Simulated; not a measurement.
Consider HfO$_{2}$ in the fluorite structure (space group Fm-3m, No. 225).

```
CELL_PARAMETERS angstrom
      0.00000     2.52923     2.52923
      2.52923     0.00000     2.52923
      2.52923     2.52923     0.00000
ATOMIC_POSITIONS crystal
  Hf 0.00000 0.00000 0.00000
  O  0.25000 0.25000 0.25000
  O  0.75000 0.75000 0.75000
```

The other end (x = 1) is ZrO₂ in the fluorite structure (space group Fm-3m, No. 225): 10.98 Å³/atom, gap 3.89 eV; this end may not be an ambient phase.

Computed with an electronic-structure code, r2SCAN, PAW, cutoff 500 eV, no spin-orbit coupling.

It is then changed as follows: Zr replaces 66.7 % of the Hf, ordered in a cell of 9 atoms (starting symmetry P-3m1) and fully relaxed.

Tabulated Pauling electronegativity and covalent radius: Hf 1.30, 1.75 Å; Zr 1.33, 1.75 Å.

Starting cell:

```
HfZr2O6
1.0
   -2.53953     0.00000    -2.53953
    2.53953    -2.53953     0.00000
   -5.07907    -5.07907     5.07907
Zr Hf O
2 1 6
Direct
  0.00000   0.00000   0.00000
  0.33333   0.66667   0.66667
  0.66667   0.33333   0.33333
  0.33333   0.66667   0.91667
  0.66667   0.33333   0.58333
  0.00000   0.00000   0.25000
  0.00000   0.00000   0.75000
  0.33333   0.66667   0.41667
  0.66667   0.33333   0.08333
```

**Question.** Estimate the effect on the gap character.

**Answer.** The gap character (in this cell's own zone, which can be folded) amounts to indirect, M → Γ.

**Question.** Estimate the effect on the mean first-shell distances.

**Answer.** The mean first-shell distances amounts to Hf–O 2.193 Å (end compound 2.190 Å), Zr–O 2.203 Å (end compound 2.204 Å).

Each cell is one ordered arrangement of few atoms, which overstates ordering effects compared with a random alloy. With Hf present, leaving out spin-orbit coupling can change the band edges. Whether these cells are dynamically stable was not tested. This is not the structure that HfO2 has at room temperature and ambient pressure. This is not the structure that ZrO2 has at room temperature and ambient pressure. k-point labels follow each cell's own Brillouin zone.
